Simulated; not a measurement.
Starting structure for OH on the 1x1 (10-10) surface of wurtzite ZnO (cut with top plane O + Zn), one in a 2x1 cell, started at the site 'hollow O'.

```xyz
34
Lattice="6.5590 0.0000 0.0000 0.0000 5.2938 0.0000 0.0000 0.0000 28.5000" Properties=species:S:1:pos:R:3 pbc="T T T"
O      1.6397     1.9980     9.5337
O      4.9192     1.9980     9.5337
Zn     1.6397     5.4592     9.8703
Zn     4.9192     5.4592     9.8703
O      0.0000     4.6170    10.4747
O      3.2795     4.6170    10.4747
Zn     0.0000     2.6193    10.3425
Zn     3.2795     2.6193    10.3425
O      0.0000     1.9680    12.3364
O      3.2795     1.9680    12.3364
Zn     0.0000     5.2726    12.4339
Zn     3.2795     5.2726    12.4339
O      1.6397     4.6064    13.3227
O      4.9192     4.6064    13.3227
Zn     1.6397     2.5965    13.2567
Zn     4.9192     2.5965    13.2567
O      1.6397     1.9595    15.1773
O      4.9192     1.9595    15.1773
Zn     1.6397     5.2434    15.2433
Zn     4.9192     5.2434    15.2433
O      0.0000     4.6149    16.1636
O      3.2795     4.6149    16.1636
Zn     0.0000     2.6257    16.0661
Zn     3.2795     2.6257    16.0661
O      0.0000     1.9701    18.0253
O      3.2795     1.9701    18.0253
Zn     0.0000     5.2662    18.1575
Zn     3.2795     5.2662    18.1575
O      1.6397     4.6449    18.9663
O      4.9192     4.6449    18.9663
Zn     1.6397     2.8123    18.6297
Zn     4.9192     2.8123    18.6297
O      0.8199     4.0393    19.8463
H      1.3699     4.0393    20.6463
```

The numbers are results of PBE (plane waves to 420 eV, PAW), not measurements.

Set-up: 34 atoms, 9.4 Å thick at the start under the adsorbate (thin: gaps and levels are the slab's own); mesh 3x4x1; 0.01 eV smearing; dipole correction on; 16 atoms held, the rest relaxed; no symmetry held; spin-polarised, no spin-orbit, no U, no dispersion correction. Held atoms (counted from 1): 1, 2, 3, 4, 5, 6, 7, 8, 9, 10, 11, 12, 13, 14, 15, 16.

**Question.** Which atoms move most when this structure relaxes, how far, and what energy is gained?

**Answer.** the energy falls by 4.91 eV. At the end it is bonded to 2 Zn. In PBE it is, or lies within 0.03 eV of, the lowest of the starts that converged. Moves over a fifth of the largest (Å, atoms counted from 1):

```tsv
atom	Δx	Δy	Δz
O33	-0.82	-1.63	0.50
H34	-1.37	-0.88	0.31
Zn31	-0.15	-0.19	0.32
Zn32	0.16	-0.19	0.32
```

Path of the relaxation:

```json
[
 {"step": "1", "E − E_final (eV)": "4.906"},
 {"step": "4", "E − E_final (eV)": "1.397"},
 {"step": "7", "E − E_final (eV)": "0.490"},
 {"step": "10", "E − E_final (eV)": "0.349"},
 {"step": "13", "E − E_final (eV)": "0.301"},
 {"step": "16", "E − E_final (eV)": "0.221"},
 {"step": "19", "E − E_final (eV)": "0.010"},
 {"step": "22", "E − E_final (eV)": "0.000"}
]
```
